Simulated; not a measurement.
The reference is La$_{2}$O$_{3}$ (space group P-3m1, No. 164; a = 3.9403 Å, c = 6.1880 Å).

Method: plane-wave PAW DFT at the PBE level (unnamed code 420 eV), spin-orbit coupling left out.

For the base:

```
Item                         Result
---------------  ------------------
Magnetic state   not spin-polarised
Volume per atom            16.64 Å³
```

The change: N takes the place of O on all its sites, then cell and atoms are relaxed.

**Question.** What does the calculation give for the magnetic state after the change?

**Answer.** The magnetic state becomes ferromagnetic (base: not spin-polarised).

**Question.** What does the calculation give for the volume per atom after the change?

**Answer.** The volume per atom rises by 0.97 Å³ (16.64 Å³ → 17.61 Å³).

The magnetic state is the one reached from the starting moments; the real material's order can differ, and small cells can't hold many antiferromagnetic ones. Whether these cells are dynamically stable was not tested. As relaxed here, La2N3 is a hypothetical phase, not in the database extracts checked.
